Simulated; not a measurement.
Starting geometry of a relaxation of a model of amorphous Si$_{16}$O$_{24}$C$_{12}$H$_{32}$, as a machine-learned potential (CHGNet) left it. It is a model cell: composition and starting density were chosen by hand, and all elements were melted together.

```
CELL_PARAMETERS angstrom
     10.74911     0.00000     0.00000
      0.00000    10.74911     0.00000
      0.00000     0.00000    10.74911
ATOMIC_POSITIONS crystal
  Si 0.49255 0.95231 0.62381
  Si 0.33650 0.17097 0.32852
  Si 0.74370 0.29386 0.34996
  Si 0.70378 0.93092 0.66125
  Si 0.39364 0.52219 0.69210
  Si 0.50687 0.33961 0.50501
  Si 0.87876 0.10983 0.23542
  Si 0.59361 0.17252 0.73681
  Si 0.10968 0.08104 0.96522
  Si 0.84994 0.19367 0.62453
  Si 0.59720 0.07707 0.23839
  Si 0.12985 0.79327 0.00554
  Si 0.61968 0.81549 0.15169
  Si 0.46633 0.71522 0.76061
  Si 0.48411 0.58338 0.16533
  Si 0.30459 0.24176 0.99482
  O  0.48921 0.73579 0.13724
  O  0.45882 0.14510 0.24205
  O  0.71621 0.76852 0.03917
  O  0.88601 0.96704 0.18460
  O  0.57481 0.26932 0.61948
  O  0.99528 0.19751 0.18095
  O  0.44442 0.46846 0.55360
  O  0.90504 0.10960 0.38752
  O  0.99787 0.12724 0.63401
  O  0.25404 0.11184 0.92474
  O  0.29543 0.36643 0.90747
  O  0.59158 0.96356 0.13292
  O  0.23828 0.26539 0.24931
  O  0.23872 0.52674 0.69008
  O  0.17064 0.73109 0.87290
  O  0.23781 0.80582 0.11155
  O  0.79565 0.88533 0.54555
  O  0.47552 0.07519 0.72421
  O  0.07230 0.93584 0.98297
  O  0.02108 0.12413 0.84066
  O  0.61028 0.36018 0.39648
  O  0.26307 0.86049 0.68759
  O  0.59610 0.25941 0.86120
  O  0.60282 0.52048 0.08472
  C  0.37668 0.83789 0.68232
  C  0.86895 0.35558 0.67840
  C  0.74747 0.09049 0.72380
  C  0.08600 0.55133 0.34139
  C  0.09184 0.17863 0.10230
  C  0.72535 0.66693 0.96773
  C  0.72716 0.19026 0.20847
  C  0.80398 0.16810 0.45731
  C  0.24918 0.03028 0.37676
  C  0.06757 0.11537 0.72906
  C  0.66346 0.55732 0.98214
  C  0.20106 0.24160 0.12969
  H  0.20136 0.58629 0.74844
  H  0.78939 0.07790 0.81708
  H  0.83971 0.80627 0.54406
  H  0.23747 0.96842 0.29607
  H  0.61147 0.01439 0.36128
  H  0.51224 0.56099 0.29759
  H  0.02637 0.71910 0.05788
  H  0.43731 0.23488 0.03022
  H  0.87426 0.35833 0.78053
  H  0.39689 0.25841 0.44313
  H  0.20012 0.78805 0.80424
  H  0.15655 0.05606 0.41139
  H  0.59588 0.74830 0.78037
  H  0.16579 0.09235 0.71406
  H  0.66951 0.48540 0.91018
  H  0.67948 0.78806 0.27306
  H  0.78377 0.68169 0.88558
  H  0.14405 0.61101 0.28204
  H  0.23592 0.37466 0.83977
  H  0.93317 0.95007 0.10834
  H  0.29868 0.97877 0.45006
  H  0.72738 0.09893 0.46332
  H  0.32510 0.78438 0.09730
  H  0.10792 0.56965 0.43949
  H  0.79162 0.41571 0.64891
  H  0.98750 0.57160 0.32347
  H  0.36402 0.53254 0.12359
  H  0.72003 0.23775 0.11782
  H  0.95597 0.39382 0.64089
  H  0.10454 0.45334 0.31983
  H  0.54814 0.23290 0.93423
  H  0.82966 0.40095 0.33000
```

Level of theory: PBE, scalar-relativistic without spin-orbit coupling (plane waves to 420 eV, PAW). Sampling: the zone centre alone; Fermi-Dirac width 0.02 eV; no spin polarisation. The cell may change its volume and shape.

Cut-offs for bonds: Si-Si 2.60 Å, Si-O 1.98 Å, Si-C 2.19 Å, Si-H 1.72 Å, O-O 1.58 Å, O-C 1.66 Å, O-H 1.22 Å, C-C 1.78 Å, C-H 1.32 Å, H-H 0.90 Å. Two cations that share two anions don't count as bonded, nor two that share one unless they lie closer than Si-Si 2.38 Å, Si-C 2.00 Å, C-C 1.63 Å.

Question: What does the relaxation do?

Answer: The energy falls by 69 meV/atom in 94 steps, and the largest force component goes from 1.77 to 0.020 eV/Å. Self-consistency was reached. The volume changes by +10.5 %, to 1372.5 Å³ (the energy change holds a step of up to some meV/atom where a fresh plane-wave basis is taken at the new cell). Stress components of up to 0.1 GPa stay. Mean coordination at one set of cut-offs (metal atoms count anions alone where O, N, F or Cl are present): Si 3.75 to 3.94, O 1.96 to 1.96, C 3.50 to 3.50, H 1.03 to 1.00. A later run seeded with moments lost them.

Question: Which 12 atoms move most, and how (Å, apart from the cell's own change and a common shift)?

Answer: 
| atom | dx | dy | dz |
|---|---|---|---|
| H71 | 0.95 | -0.69 | 3.12 |
| H79 | 0.82 | 0.82 | -2.69 |
| H65 | -0.68 | 1.20 | -2.51 |
| H67 | 1.05 | 1.81 | -1.51 |
| H58 | 0.16 | -0.48 | -2.50 |
| O27 | 0.83 | -1.30 | 1.99 |
| H70 | 1.22 | -1.16 | -1.50 |
| H60 | -0.16 | -2.17 | 0.56 |
| H76 | 1.47 | 0.13 | -1.65 |
| Si15 | 0.59 | 0.22 | -2.06 |
| O40 | 0.84 | 0.68 | -1.79 |
| Si5 | -0.21 | 1.42 | -1.28 |
